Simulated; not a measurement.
Start of a relaxation of wurtzite ZnS, (10-10) cell, strained to GaAs (ZnS held in this type, which need not be the stable form; held in plane at the lattice of GaAs):

```yaml
crystal:
  lattice:
    - [4.05029, 0.00000, 0.00000]
    - [0.00000, 6.67414, 0.00000]
    - [0.00000, 0.00000, 6.41597]
  atoms:
    - { symbol: Zn, position: [0.00000, 0.00000, 0.00000] }
    - { symbol: S, position: [0.00000, 0.37600, 0.00000] }
    - { symbol: Zn, position: [0.50000, 0.50000, 0.16667] }
    - { symbol: S, position: [0.50000, 0.87600, 0.16667] }
    - { symbol: Zn, position: [0.50000, 0.00000, 0.50000] }
    - { symbol: S, position: [0.50000, 0.37600, 0.50000] }
    - { symbol: Zn, position: [0.00000, 0.50000, 0.66667] }
    - { symbol: S, position: [0.00000, 0.87600, 0.66667] }
```

The numbers are results of PBE (plane waves to 420 eV, PAW), not measurements. Spin–orbit coupling is left out. Its k-point mesh 8×5×5, Fermi–Dirac width 0.01 eV.

Held fixed: cell quantities a, b, angles; free forces relaxed under 0.01 eV/Å.

Question: What does it relax into, and how much energy is released?

Answer: The energy falls by 0.072 eV, and the end has space group Cmc2_1, which the start had and the run cannot lower.

```yaml
crystal:
  lattice:
    - [4.05029, 0.00000, 0.00000]
    - [0.00000, 6.67414, 0.00000]
    - [0.00000, 0.00000, 6.40919]
  atoms:
    - { symbol: Zn, position: [0.00000, 0.00326, 0.99950] }
    - { symbol: S, position: [0.00000, 0.37274, 0.01094] }
    - { symbol: Zn, position: [0.50000, 0.50326, 0.16716] }
    - { symbol: S, position: [0.50000, 0.87274, 0.15572] }
    - { symbol: Zn, position: [0.50000, 0.00326, 0.49950] }
    - { symbol: S, position: [0.50000, 0.37274, 0.51094] }
    - { symbol: Zn, position: [0.00000, 0.50326, 0.66716] }
    - { symbol: S, position: [0.00000, 0.87274, 0.65572] }
```
